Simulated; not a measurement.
The reference is AgCl in the rock salt structure (space group Fm-3m, No. 225; a = 5.6115 Å). Axes: x, y, z lie along the cube axes.

One thing is altered: biaxial strain +1.67 %, plane normal [111], relaxed out of plane (Cartesian); in-plane vectors clamped, the third vector and the atoms free.

Method: PBE/PAW, no spin-orbit coupling.

**Question.** Give the band edges at the high-symmetry points of the new zone, measured from its valence-band maximum.

**Answer.** 
```
point  valence edge (eV)  conduction edge (eV)
-----  -----------------  --------------------
Γ                  -2.05                  0.89
T                   0.00                  4.20
H₂                 -1.10                  4.11
H₀                 -1.10                  4.11
L                  -0.01                  4.36
S₀                 -1.03                  3.55
S₂                 -1.03                  3.55
F                  -1.81                  2.42
```

The gap is 0.89 eV, indirect, T → Γ.

No phonon test of stability was made. Labels are those of the standard path for the cell's own space group.
